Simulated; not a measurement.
Terminations of the (111)A surface of zinc-blende AlAs (Al plane on top), measured from the surface '2x2 with 3 H on 4 top atoms'. Atoms come from or go to: Al: fcc Al, As: rhombohedral As, H: ½ H2(g), N: ½ N2(g), S: ⅛ S8(g), Si: silicon. ΔE is the energy of forming the row's surface from that one (negative: more stable at these reservoirs); the vacuum level's shift is aligned on the shared bottom. No zero-point or thermal terms. These are constructed structures in small cells; real faces may alloy, dewet or reconstruct in larger ones, and not all known structures of the face are among them. Slabs of about 14 Å with all that they carry, Fermi-Dirac smearing of 0.025 eV. Bottom of the slabs: H caps. Relaxed from the named starts with such symmetry as they have, on meshes of like density; energies extrapolated to zero smearing; no spin-orbit coupling, no U. Spin-polarised runs, if any, are marked in brackets, and their order is one that fits the cell; the others ran without spin. Where a second, spin-polarised start was run, the lower counts. A dash marks a value that is undefined for that row (no clear gap, or no work function of a gapped slab) or was not read reliably on its mesh.

The numbers are results of PBE (plane waves to 420 eV, PAW), not measurements.

```json
[
 {"surface": "2x2 with 3 NH2 on 4 top atoms", "atoms added per 1x1": "+0.75 H, +0.75 N", "ΔE per 1x1 (eV)": "-1.11", "slab gap (eV)": "1.37", "shift of the vacuum level (eV)": "-1.29", "work function (eV)": "–"},
 {"surface": "2x2 Al adatom started at T1, moved to the H3 hollow on relaxing (2 Al–Al bonds formed)", "atoms added per 1x1": "+0.25 Al, -0.75 H", "ΔE per 1x1 (eV)": "0.68", "slab gap (eV)": "0.32", "shift of the vacuum level (eV)": "-1.24", "work function (eV)": "–"},
 {"surface": "SH on every top atom [spin start, no net moment]", "atoms added per 1x1": "+0.25 H, +1 S", "ΔE per 1x1 (eV)": "…", "slab gap (eV)": "–", "shift of the vacuum level (eV)": "0.31", "work function (eV)": "6.25"},
 {"surface": "2x2 As adatom at H3", "atoms added per 1x1": "+0.25 As, -0.75 H", "ΔE per 1x1 (eV)": "0.28", "slab gap (eV)": "0.86", "shift of the vacuum level (eV)": "-0.39", "work function (eV)": "–"},
 {"surface": "2x2 Si adatom at T4 [spin, 1.0 μB a cell]", "atoms added per 1x1": "-0.75 H, +0.25 Si", "ΔE per 1x1 (eV)": "…", "slab gap (eV)": "0.31", "shift of the vacuum level (eV)": "-0.77", "work function (eV)": "–"}
]
```

### Question
Some entries are withheld; supply them.

### Answer

- SH on every top atom [spin start, no net moment], ΔE per 1x1 (eV): -1.04
- 2x2 Si adatom at T4 [spin, 1.0 μB a cell], ΔE per 1x1 (eV): 0.69
